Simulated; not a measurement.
**K2Sn2O3, carrier doping**

Base system: K2Sn2O3 (space group R-3m, No. 166; a = 6.0216 Å, c = 14.0887 Å (hexagonal axes)).

Carriers are added at fixed cell with a uniform background; the Fermi–Dirac width is that of 300 K.

Level of theory: DFT with PBEsol, PAW potentials and a 420 eV plane-wave cutoff, no SOC.

Notes on the quantities. Fermi level from band edge: Fermi level relative to the doped band's edge (positive inside the band; to 0.05 eV).

```tsv
change	gap between the host's bands	Fermi level from band edge	largest internal atomic displacement
undoped	0.98 eV	–	–
electrons 2.0×10^21 cm⁻³	0.93 eV	+0.55 eV	0.029 Å
electrons 5.0×10^21 cm⁻³	0.86 eV	+0.75 eV	0.072 Å
electrons 7.0×10^21 cm⁻³	0.82 eV	+0.85 eV	0.101 Å
electrons 1.0×10^22 cm⁻³	0.76 eV	+1.00 eV	0.146 Å
holes 2.0×10^21 cm⁻³	1.09 eV	+0.95 eV	0.027 Å
holes 5.0×10^21 cm⁻³	1.25 eV	+1.20 eV	0.065 Å
holes 7.0×10^21 cm⁻³	1.36 eV	+1.30 eV	0.091 Å
holes 1.0×10^22 cm⁻³	1.54 eV	+1.50 eV	0.132 Å
```

Charged cell with a jellium background: band edges are those of the host's band count, energies are not comparable with the neutral cell, and many-body gap narrowing is missing. Whether these cells are dynamically stable was not tested.
